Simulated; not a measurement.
Take Mg2Sn (space group Fm-3m, No. 225; relaxed with 0.1 eV smearing) as the base.

```
Mg2Sn
1.0
    0.00000     3.40879     3.40879
    3.40879     0.00000     3.40879
    3.40879     3.40879     0.00000
Sn Mg
1 2
Cartesian
  0.00000   0.00000   0.00000
  1.70440   1.70440   1.70440
  5.11319   5.11319   5.11319
```

Cartesian axes are those of the cell as printed.

The values are results of PBE (PAW, scalar-relativistic without spin-orbit coupling), earlier PAW set, not measurements.

For the base:

The pressure comes out as 0.0 GPa.

Modification: uniaxial strain ε_xx = −2.13 %, all other strain components held at zero; the atoms relax in the strained cell.

How does this affect the energy relative to the base and pressure?

The energy grows by 2.7 meV/atom; the pressure (mean of the normal stresses, compression positive) goes from zero to 0.9 GPa.

Whether these cells are dynamically stable was not tested.
